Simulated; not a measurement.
# A computed series for GaP: response to strain

The parent structure is GaP in the zinc blende structure (space group F-43m, No. 216).

```
CELL_PARAMETERS angstrom
      0.00000     2.75299     2.75299
      2.75299     0.00000     2.75299
      2.75299     2.75299     0.00000
ATOMIC_POSITIONS crystal
  Ga 0.00000 0.00000 0.00000
  P  0.25000 0.25000 0.25000
```

Cartesian axes are those of the cell as printed.

Strains are applied to the cell and any free atomic positions relax; under biaxial strain the out-of-plane vector relaxes too.

Method: PBE (plane waves to 420 eV, PAW, scalar-relativistic without spin-orbit coupling).

Candidates:
(a) biaxial strain −1.00 %, plane normal [001], relaxed out of plane
(b) biaxial strain +0.50 %, plane normal [001], relaxed out of plane
(c) biaxial strain −2.50 %, plane normal [001], relaxed out of plane
(d) biaxial strain +1.00 %, plane normal [001], relaxed out of plane

Base values:

Band gap: 1.58 eV

Order them by band gap, lowest first.

(c) biaxial strain −2.50 %, plane normal [001], relaxed out of plane (1.38 eV), (d) biaxial strain +1.00 %, plane normal [001], relaxed out of plane (1.42 eV), (b) biaxial strain +0.50 %, plane normal [001], relaxed out of plane (1.50 eV), (a) biaxial strain −1.00 %, plane normal [001], relaxed out of plane (1.54 eV)

No phonon test of stability was made.

The program is a quantum-chemistry and plane-wave code.
